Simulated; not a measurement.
A computed series for Lu: response to strain

The parent structure is Lu in the hcp (Mg type) structure (space group P6_3/mmc, No. 194; a = 3.506 Å, c = 5.482 Å; relaxed with 0.1 eV smearing). Axes: x lies along a and z along c of the hexagonal cell.

Strains are applied to the cell and any free atomic positions relax; under biaxial strain the out-of-plane vector relaxes too.

Method: PBE, PAW, 420 eV (no spin-orbit coupling).

```csv
"biaxial strain, plane normal [001], relaxed out of plane (%)",out-of-plane strain (%)
0,0.00
0.5,-0.23
1,?
1.5,-0.68
2,-0.90
2.5,-1.11
3,-1.32
```

Problem. Fit ε⊥ = −νε + γε² (strains in %) to the rows shown and predict the withheld row.

Solution. Least squares on the printed values gives ν = 0.47 (the biaxial Poisson response) and γ = 0.009 (largest residual 0.00 %); this predicts -0.46 %, and the run gives -0.46 %, in agreement.

Whether these cells are dynamically stable was not tested.
